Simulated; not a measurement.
Starting structure for a constructed model of the (100) surface of silicon, top plane replaced by Ga dimers, 2x1 (bottom of the slab: dihydride, held).

```yaml
crystal:
  lattice:
    - [7.73575, 0.00000, 0.00000]
    - [0.00000, 3.86787, 0.00000]
    - [0.00000, 0.00000, 27.00000]
  atoms:
    - { symbol: Si, position: [0.25000, 0.00000, 0.33695] }
    - { symbol: Si, position: [0.75000, 0.00000, 0.33695] }
    - { symbol: Si, position: [0.25000, 0.50000, 0.38759] }
    - { symbol: Si, position: [0.75000, 0.50000, 0.38759] }
    - { symbol: Si, position: [0.00000, 0.50000, 0.43824] }
    - { symbol: Si, position: [0.50000, 0.50000, 0.43824] }
    - { symbol: Si, position: [0.00000, 0.00000, 0.48889] }
    - { symbol: Si, position: [0.50000, 0.00000, 0.48889] }
    - { symbol: Si, position: [0.25000, 0.00000, 0.53954] }
    - { symbol: Si, position: [0.75000, 0.00000, 0.53954] }
    - { symbol: Si, position: [0.25000, 0.50000, 0.59019] }
    - { symbol: Si, position: [0.75000, 0.50000, 0.59019] }
    - { symbol: Si, position: [0.00000, 0.50000, 0.64083] }
    - { symbol: Si, position: [0.50000, 0.50000, 0.64083] }
    - { symbol: Ga, position: [0.08598, 0.00000, 0.69815] }
    - { symbol: Ga, position: [0.41402, 0.00000, 0.67370] }
    - { symbol: H, position: [0.39698, 0.00000, 0.30185] }
    - { symbol: H, position: [0.10302, 0.00000, 0.30185] }
    - { symbol: H, position: [0.89698, 0.00000, 0.30185] }
    - { symbol: H, position: [0.60302, 0.00000, 0.30185] }
```

Method: PBE (plane waves to 420 eV, PAW).

Set-up: 20 atoms, 10.7 Å thick at the start with caps and adatoms (thin: gaps and levels are the slab's own); mesh 4x7x1; 0.025 eV smearing; dipole correction on; 8 atoms held, the rest relaxed; held to the start's symmetry, so lower structures may exist; no spin (no spin-polarised run to compare, though such a face may carry moments), no spin-orbit, no U. Held atoms (counted from 1): 1, 2, 3, 4, 17, 18, 19, 20.

Which atoms move most when this structure relaxes, how far, and what energy is gained?

the energy falls by 0.53 eV. It is one candidate, not shown to be the stable structure of the face. Moves over a fifth of the largest (Å, atoms counted from 1):

```tsv
atom	Δx	Δy	Δz
Ga15	0.05	0.00	-0.50
Ga16	-0.05	0.00	0.16
```

Path of the relaxation:

| step | E − E_final (eV) | largest force component (eV/Å) |
|---|---|---|
| 1 | 0.529 | 1.474 |
| 2 | 0.140 | 0.596 |
| 3 | 0.033 | 0.378 |
| 4 | 0.012 | 0.272 |
| 6 | 0.000 | 0.023 |
| 7 | 0.000 | 0.015 |
